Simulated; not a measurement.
What tensor shear ε_xy = +3.14 % does to Zr

The parent structure is Zr in the hcp (Mg type) structure (space group P6_3/mmc, No. 194; a = 3.231 Å, c = 5.173 Å). Axes: x lies along a and z along c of the hexagonal cell.

Now apply this change: a pure shear with ε_xy = ε_yx = 0.0314, atoms relaxed at fixed cell.

Calculations: PBE, scalar-relativistic without spin-orbit coupling. k-mesh 17×17×9 (Γ-centred); smearing 0.05 eV (Fermi–Dirac).

The volume per atom drops by 0.02 Å³, from 23.39 Å³ to 23.37 Å³ and the space group goes from P6_3/mmc (No. 194) to P2_1/m (No. 11). The shortest interatomic distance shrinks by 0.045 Å, from 3.189 Å to 3.144 Å and the energy grows by 11 meV/atom. The pressure (mean of the normal stresses, compression positive) is still 0.0 GPa and the band gap remains zero. The largest internal atomic displacement is 0.057 Å and the stress (xx, yy, zz, yz, xz, xy; compression positive) is (-0.1, 0.4, -0.3, 0.0, 0.0, -2.2) GPa (rough).

Final structure:

```
CELL_PARAMETERS angstrom
      3.23132     0.10146     0.00000
     -1.52779     2.74768     0.00000
      0.00000     0.00000     5.17303
ATOMIC_POSITIONS crystal
  Zr 0.31603 0.66743 0.75000
  Zr 0.68397 0.33257 0.25000
```

Without a gap, meshes like the base's 17×17×9 leave anisotropic stresses uncertain by several tenths of a GPa, and small strain energies with them. The cells carry an imposed strain or load. Whether these cells are dynamically stable was not tested. All final runs are without spin polarisation.
